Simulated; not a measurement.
Base system: ZrSe2 in the CdI2 type structure (space group P-3m1, No. 164; a = 3.735 Å, c = 6.032 Å; layered, stacked along the Cartesian z axis).

Structures relaxed with PBE-D3(BJ), PAW, 420 eV (spin-orbit coupling left out).

Base:

Simulated powder pattern, Mo Kα, λ = 0.71073 Å (kinematic, ideal powder, no thermal factors, no anomalous dispersion; the 10 strongest lines at most, above 2 %, up to 2θ = 40°):

```json
[
 {"2θ (°)": "6.76", "I/Imax (%)": "21", "hkl": "(001)"},
 {"2θ (°)": "14.32", "I/Imax (%)": "100", "hkl": "(011)"},
 {"2θ (°)": "18.54", "I/Imax (%)": "52", "hkl": "(102)"},
 {"2θ (°)": "21.94", "I/Imax (%)": "35", "hkl": "(110)"},
 {"2θ (°)": "24.02", "I/Imax (%)": "19", "hkl": "(103)"},
 {"2θ (°)": "26.30", "I/Imax (%)": "19", "hkl": "(201)"},
 {"2θ (°)": "28.88", "I/Imax (%)": "15", "hkl": "(022)"},
 {"2θ (°)": "34.50", "I/Imax (%)": "16", "hkl": "(121)"},
 {"2θ (°)": "35.26", "I/Imax (%)": "15", "hkl": "(114)"},
 {"2θ (°)": "36.56", "I/Imax (%)": "14", "hkl": "(212)"}
]
```

One thing is altered: an isotropic linear strain of +2.00 %, atoms relaxed at fixed cell.

After the change:

Simulated powder pattern, Mo Kα, λ = 0.71073 Å (kinematic, ideal powder, no thermal factors, no anomalous dispersion; the 10 strongest lines at most, above 2 %, up to 2θ = 40°):

| 2θ (°) | d (Å) | I/Imax (%) | hkl |
|---|---|---|---|
| 6.62 | 6.152 | 27 | (001) |
| 14.04 | 2.908 | 100 | (011) |
| 18.18 | 2.250 | 54 | (102) |
| 21.50 | 1.905 | 36 | (110) |
| 23.55 | 1.742 | 23 | (103) |
| 25.77 | 1.593 | 19 | (201) |
| 28.30 | 1.454 | 15 | (022) |
| 33.81 | 1.222 | 16 | (121) |
| 34.55 | 1.197 | 17 | (114) |
| 35.82 | 1.156 | 14 | (212) |

The indices refer to the base's conventional cell; one index is shown for lines that coincide.

Whether these cells are dynamically stable was not tested. The final runs are not spin-polarised.
